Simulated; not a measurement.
Band offsets of BaTiO3 less SrTiO3 at a (001) junction, both in the cubic perovskite type (BaTiO3 held in this type, which need not be the stable form; untilted and non-polar, as the cell's symmetry holds it, where a distortion can lie lower) on the lattice of SrTiO3, plain interfaces, from a 6/4 superlattice relaxed at PBE. Every level ran on that geometry; hybrids on coarser meshes.

Methods: PBE (plane waves to 420 eV, PAW); HSE06 (plane waves to 420 eV, PAW); HSE06 with spin-orbit coupling (plane waves to 420 eV, PAW). Geometries and values that name no level are of the first. Values not marked SOC have no spin–orbit coupling; the runs are not spin-polarised; PBE gaps are too small against experiment. Its k-point mesh 6×6×1, Fermi–Dirac width 0.01 eV. HSE06 ran on meshes of its own (5×5×5, 4×4×1, 4×4×4); its edges and gaps are taken over the mesh and over extra points off it, mostly where PBE has its edges.

```csv
level,valence offset (eV),conduction offset (eV),alignment
PBE,-0.01,-0.09,–
"HSE06 edges, PBE line-up",(withheld),(withheld),–
HSE06,(withheld),(withheld),–
HSE06+SOC,(withheld),(withheld),–
```

**Question.** Some entries are withheld; supply them.

**Answer.** 
- HSE06 edges, PBE line-up, valence offset (eV): -0.02
- HSE06 edges, PBE line-up, conduction offset (eV): -0.13
- HSE06, valence offset (eV): -0.03
- HSE06, conduction offset (eV): -0.14
- HSE06+SOC, valence offset (eV): -0.04
- HSE06+SOC, conduction offset (eV): -0.14

Against the last row, PBE's valence offset differs by +0.03 eV and its conduction offset by +0.05 eV (PBE less that row).
